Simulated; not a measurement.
Consider this model of 3C silicon carbide, Ge interstitial. The frame is taken from a snapshot of dynamics held at 1000 K (mean kinetic temperature of the stretch 960 K), run with the CHGNet potential and a short-range wall. The name is that of the starting crystal, which the dynamics can distort; the cell is held at a set size, which can lie a per cent or two off the relaxed lattice, and any defect was built in by hand and is neutral. The stretch lasted under a few ps.

```
CELL_PARAMETERS angstrom
      8.81409     0.00000     0.00000
      0.00000     8.81409     0.00000
      0.00000     0.00000     8.81409
ATOMIC_POSITIONS crystal
  Si 0.01811 0.00227 0.03071
  C  0.11800 0.14080 0.38389
  Si 0.02585 0.28919 0.23505
  C  0.15385 0.38953 0.10147
  Si 0.25275 0.02179 0.25542
  C  0.36754 0.13273 0.12697
  Si 0.26267 0.27218 0.99863
  C  0.37946 0.37345 0.36174
  Si 0.02131 0.99344 0.52840
  C  0.12205 0.16098 0.89528
  Si 0.00495 0.27405 0.75708
  C  0.13453 0.41200 0.64586
  Si 0.21834 0.00416 0.77534
  C  0.35749 0.13109 0.64733
  Si 0.24946 0.24706 0.49356
  C  0.38564 0.38869 0.87777
  Si 0.00837 0.51278 0.99024
  C  0.13140 0.62077 0.38261
  Si 0.00125 0.77029 0.26532
  C  0.13260 0.88157 0.13091
  Si 0.27036 0.50877 0.23652
  C  0.37790 0.65109 0.11186
  Si 0.25195 0.77122 0.99803
  C  0.36326 0.87084 0.37403
  Si 0.99956 0.51204 0.51098
  C  0.13819 0.64413 0.88575
  Si 0.99562 0.74569 0.75440
  C  0.12631 0.86353 0.63283
  Si 0.26115 0.52805 0.76262
  C  0.39442 0.62184 0.62172
  Si 0.24983 0.72258 0.50177
  C  0.37270 0.88447 0.87143
  Si 0.51362 0.99339 0.00345
  C  0.60627 0.10740 0.37929
  Si 0.50307 0.24029 0.24909
  C  0.63350 0.38501 0.12763
  Si 0.76079 0.02116 0.27541
  C  0.86465 0.13961 0.13484
  Si 0.75963 0.25584 0.00566
  C  0.89881 0.42313 0.35429
  Si 0.45962 0.99537 0.50099
  C  0.62222 0.12785 0.88841
  Si 0.49714 0.24474 0.75179
  C  0.63520 0.36170 0.62975
  Si 0.76502 0.01153 0.77779
  C  0.89495 0.12529 0.63776
  Si 0.68486 0.10497 0.56373
  C  0.88168 0.37405 0.88988
  Si 0.51272 0.50768 0.01004
  C  0.62512 0.61949 0.39111
  Si 0.49507 0.75476 0.25157
  C  0.63115 0.88982 0.14268
  Si 0.75653 0.51104 0.24831
  C  0.87808 0.63706 0.13089
  Si 0.76265 0.76371 0.00868
  C  0.89228 0.88549 0.40441
  Si 0.50611 0.48453 0.49663
  C  0.62869 0.63321 0.86808
  Si 0.50015 0.75346 0.75049
  C  0.62116 0.89715 0.60776
  Si 0.74531 0.50550 0.75263
  C  0.86646 0.62320 0.64196
  Si 0.74702 0.74148 0.51657
  C  0.89378 0.88976 0.89470
  Ge 0.82164 0.29452 0.50622
```

Computed with PBE, scalar-relativistic without spin-orbit coupling (plane waves to 420 eV, PAW). Sampling: a 2×2×2 Γ-centred mesh; Fermi-Dirac width 0.02 eV; no spin polarisation.

Question: What static pressure (without the ions' kinetic part) does the frame have on this sampling and cutoff?

Answer: 3.93 GPa

Question: Predict the force on each atom.

Answer: 
```json
[
 {"atom": "Si1", "Fx": "-3.34", "Fy": "4.25", "Fz": "-2.93"},
 {"atom": "C2", "Fx": "-0.11", "Fy": "-1.05", "Fz": "-1.18"},
 {"atom": "Si3", "Fx": "-2.21", "Fy": "-2.26", "Fz": "0.95"},
 {"atom": "C4", "Fx": "-3.64", "Fy": "3.34", "Fz": "3.99"},
 {"atom": "Si5", "Fx": "-0.94", "Fy": "-2.11", "Fz": "0.42"},
 {"atom": "C6", "Fx": "2.07", "Fy": "-0.12", "Fz": "-1.15"},
 {"atom": "Si7", "Fx": "2.44", "Fy": "-3.25", "Fz": "-1.78"},
 {"atom": "C8", "Fx": "0.22", "Fy": "-0.13", "Fz": "1.37"},
 {"atom": "Si9", "Fx": "-1.64", "Fy": "2.04", "Fz": "-3.11"},
 {"atom": "C10", "Fx": "-0.27", "Fy": "-3.96", "Fz": "-0.67"},
 {"atom": "Si11", "Fx": "0.87", "Fy": "-0.16", "Fz": "-0.03"},
 {"atom": "C12", "Fx": "-0.98", "Fy": "-2.88", "Fz": "-1.89"},
 {"atom": "Si13", "Fx": "2.88", "Fy": "1.02", "Fz": "-1.24"},
 {"atom": "C14", "Fx": "-0.72", "Fy": "-1.19", "Fz": "-2.59"},
 {"atom": "Si15", "Fx": "1.07", "Fy": "3.03", "Fz": "2.66"},
 {"atom": "C16", "Fx": "0.75", "Fy": "0.22", "Fz": "-0.26"},
 {"atom": "Si17", "Fx": "-0.06", "Fy": "0.08", "Fz": "1.96"},
 {"atom": "C18", "Fx": "-1.08", "Fy": "0.06", "Fz": "-2.39"},
 {"atom": "Si19", "Fx": "1.03", "Fy": "-2.22", "Fz": "-0.53"},
 {"atom": "C20", "Fx": "1.05", "Fy": "-0.30", "Fz": "2.60"},
 {"atom": "Si21", "Fx": "-1.44", "Fy": "0.73", "Fz": "0.91"},
 {"atom": "C22", "Fx": "1.09", "Fy": "-2.44", "Fz": "1.70"},
 {"atom": "Si23", "Fx": "0.54", "Fy": "-0.37", "Fz": "0.88"},
 {"atom": "C24", "Fx": "-1.01", "Fy": "-0.48", "Fz": "0.24"},
 {"atom": "Si25", "Fx": "1.76", "Fy": "0.71", "Fz": "0.62"},
 {"atom": "C26", "Fx": "-2.10", "Fy": "-0.53", "Fz": "-1.44"},
 {"atom": "Si27", "Fx": "0.76", "Fy": "1.43", "Fz": "1.24"},
 {"atom": "C28", "Fx": "1.43", "Fy": "-0.87", "Fz": "1.51"},
 {"atom": "Si29", "Fx": "1.18", "Fy": "-2.10", "Fz": "-0.31"},
 {"atom": "C30", "Fx": "-1.18", "Fy": "0.36", "Fz": "0.52"},
 {"atom": "Si31", "Fx": "1.87", "Fy": "3.86", "Fz": "0.85"},
 {"atom": "C32", "Fx": "0.74", "Fy": "0.05", "Fz": "0.54"},
 {"atom": "Si33", "Fx": "-2.17", "Fy": "1.27", "Fz": "0.71"},
 {"atom": "C34", "Fx": "-1.94", "Fy": "0.78", "Fz": "-0.75"},
 {"atom": "Si35", "Fx": "0.26", "Fy": "1.52", "Fz": "-0.23"},
 {"atom": "C36", "Fx": "0.00", "Fy": "-1.20", "Fz": "0.82"},
 {"atom": "Si37", "Fx": "0.04", "Fy": "-2.51", "Fz": "-1.60"},
 {"atom": "C38", "Fx": "3.48", "Fy": "-0.50", "Fz": "1.57"},
 {"atom": "Si39", "Fx": "-2.12", "Fy": "0.28", "Fz": "0.14"},
 {"atom": "C40", "Fx": "1.83", "Fy": "-2.86", "Fz": "-0.08"},
 {"atom": "Si41", "Fx": "-0.01", "Fy": "0.30", "Fz": "0.42"},
 {"atom": "C42", "Fx": "1.25", "Fy": "0.75", "Fz": "-0.36"},
 {"atom": "Si43", "Fx": "1.02", "Fy": "0.76", "Fz": "0.91"},
 {"atom": "C44", "Fx": "-0.62", "Fy": "1.31", "Fz": "-0.22"},
 {"atom": "Si45", "Fx": "-0.24", "Fy": "-0.88", "Fz": "1.43"},
 {"atom": "C46", "Fx": "0.61", "Fy": "-0.77", "Fz": "1.61"},
 {"atom": "Si47", "Fx": "-1.77", "Fy": "-0.23", "Fz": "-0.09"},
 {"atom": "C48", "Fx": "-0.95", "Fy": "2.44", "Fz": "-1.65"},
 {"atom": "Si49", "Fx": "-0.97", "Fy": "0.89", "Fz": "-2.04"},
 {"atom": "C50", "Fx": "0.46", "Fy": "0.88", "Fz": "-2.45"},
 {"atom": "Si51", "Fx": "1.61", "Fy": "0.74", "Fz": "0.85"},
 {"atom": "C52", "Fx": "0.90", "Fy": "-1.61", "Fz": "-0.41"},
 {"atom": "Si53", "Fx": "-2.06", "Fy": "1.40", "Fz": "-0.53"},
 {"atom": "C54", "Fx": "1.18", "Fy": "0.39", "Fz": "-0.43"},
 {"atom": "Si55", "Fx": "-1.52", "Fy": "-0.02", "Fz": "0.02"},
 {"atom": "C56", "Fx": "-2.19", "Fy": "-0.49", "Fz": "-1.55"},
 {"atom": "Si57", "Fx": "0.03", "Fy": "0.13", "Fz": "0.74"},
 {"atom": "C58", "Fx": "0.29", "Fy": "0.89", "Fz": "2.14"},
 {"atom": "Si59", "Fx": "0.32", "Fy": "1.18", "Fz": "-0.54"},
 {"atom": "C60", "Fx": "1.11", "Fy": "-2.31", "Fz": "2.52"},
 {"atom": "Si61", "Fx": "0.09", "Fy": "-2.45", "Fz": "1.30"},
 {"atom": "C62", "Fx": "1.34", "Fy": "1.37", "Fz": "-1.31"},
 {"atom": "Si63", "Fx": "-0.07", "Fy": "2.06", "Fz": "-1.36"},
 {"atom": "C64", "Fx": "-0.60", "Fy": "-1.05", "Fz": "-1.19"},
 {"atom": "Ge65", "Fx": "0.39", "Fy": "2.78", "Fz": "0.15"}
]
```
(forces in eV/Å)
